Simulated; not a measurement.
Cost and result by functional for the surface energy of the (10-12) surface of hexagonal (lonsdaleite) Si in its 1x1 cell, outermost plane spacing 0.19 Å in the ideal cut (one of several cuts of this face), in the program (plane waves, PAW). Single points on the PBE structure, on one kind of machine; costs are rough ratios of the slab run's core time (references not counted) to the cheapest single point. r2SCAN's cost holds its higher cutoff (500 against 420 eV). Differences are taken against r2SCAN for comparison alone: no measured value is at hand, so the table doesn't rank accuracy.

Set-up: 22 atoms, 11.7 Å thick at the start; mesh 7x3x1; 0.025 eV smearing; dipole correction on; all atoms relaxed; symmetry of the start imposed; no spin (no spin-polarised run to compare, though such a face may carry moments), no spin-orbit, no U. The slab shows no gap over 0.04 eV on its mesh. These notes are the PBE run's.

```tsv
functional	relative cost	surface energy (J/m²)	less r2SCAN (J/m²)
RPBE	1	1.65	-0.34
LDA	1	1.93	-0.06
PBEsol	1	1.85	-0.13
r2SCAN	2	1.99	0.00
PBE (the relaxed run's value)	–	1.74	-0.24
```

The values span 0.34 J/m², while the single points' costs differ by a factor of roughly 2. Differences are of unrounded values.

The program is a first-principles code.
